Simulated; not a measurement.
# CdSe (wurtzite type) under epitaxial strain on (11-20)

In-plane vectors held, the normal and the atoms relaxed at PBE; strains carry about 0.1 % of mesh error. Materials are held in the type named, stable or not.

The numbers are results of PBE (plane waves to 420 eV, PAW), not measurements. Spin–orbit coupling is left out; PBE gaps are too small against experiment.

```csv
in-plane lattice of,strain a1 (%),strain a2 (%),strain along the normal (%),PBE gap (eV),HSE06 gap (eV),HSE06+SOC gap (eV)
ZnSe,-7.65,-7.10,+9.16,0.58,–,–
CdS,-4.25,-4.55,+5.16,0.56,–,–
InP,-4.02,-3.53,+4.38,0.55,–,–
MgSe,-2.86,-4.06,+3.89,0.56,–,–
CdTe,+6.65,+7.14,-5.54,0.00,–,–
```
